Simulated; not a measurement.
**Ba4Sb2O: response to strain**

Start from Ba$_{4}$Sb$_{2}$O (space group I4/mmm, No. 139; a = 5.203 Å, c = 18.076 Å). Axes: x, y, z lie along a, b, c of the conventional cell.

Strains are applied to the cell and any free atomic positions relax; under biaxial strain the out-of-plane vector relaxes too; under stress the whole cell relaxes.

The values are results of PBEsol (PAW; 420 eV plane waves; without spin-orbit coupling), earlier PAW set, not measurements.

Notes on the quantities. energy relative to the base: free energy F.

| change | volume per atom | energy relative to the base | band gap |
|---|---|---|---|
| base | 34.95 Å³ | 0 meV/atom | 0.53 eV |
| biaxial strain +1.15 %, plane normal [001], relaxed out of plane | 35.48 Å³ | +2.3 meV/atom | 0.56 eV |
| isotropic strain −5.75 % | 29.26 Å³ | +154 meV/atom | 0.08 eV |
| isotropic strain −2.99 % | 31.91 Å³ | +38 meV/atom | 0.32 eV |
| isotropic strain +2.10 % | 37.20 Å³ | +16 meV/atom | 0.64 eV |
| uniaxial strain ε_yy = +4.80 % | 36.63 Å³ | +17 meV/atom | 0.49 eV |
| uniaxial stress, 1 GPa compression along z | 34.62 Å³ | +1.9 meV/atom | 0.51 eV |
| tensor shear ε_xy = +2.15 % | 34.93 Å³ | +5.1 meV/atom | 0.49 eV |

With Sb present, leaving out spin-orbit coupling can change the band edges. Stability under load was not tested beyond the relaxation. The zero or small gap of Ba4Sb2O under isotropic strain −5.75 % can change with the level of theory.
